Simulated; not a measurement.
Start from BAs in the zinc blende structure (space group F-43m, No. 216).

```
CELL_PARAMETERS angstrom
      0.00000     2.40463     2.40463
      2.40463     0.00000     2.40463
      2.40463     2.40463     0.00000
ATOMIC_POSITIONS crystal
  B  0.00000 0.00000 0.00000
  As 0.25000 0.25000 0.25000
```

Cartesian axes are those of the cell as printed.

Computed with an electronic-structure code, PBE, PAW, cutoff 420 eV, scalar-relativistic without spin-orbit coupling.

The change: uniaxial strain ε_zz = +1.50 %, all other strain components held at zero; the atoms relax in the strained cell.

### Question
Predict the stress tensor and what it implies for the stiffness.

### Answer
Stress of the strained cell less that of the base (GPa, compression positive):
```
  -0.88    0.00    0.00
   0.00   -0.88    0.00
   0.00    0.00   -3.93
```

Then −Δσ_ii/ε with ε = 0.0150 gives secant stiffness values (nonlinear terms included at this strain): C33 ≈ 262 GPa, C13 ≈ 59 GPa and C23 ≈ 59 GPa.

Whether these cells are dynamically stable was not tested.
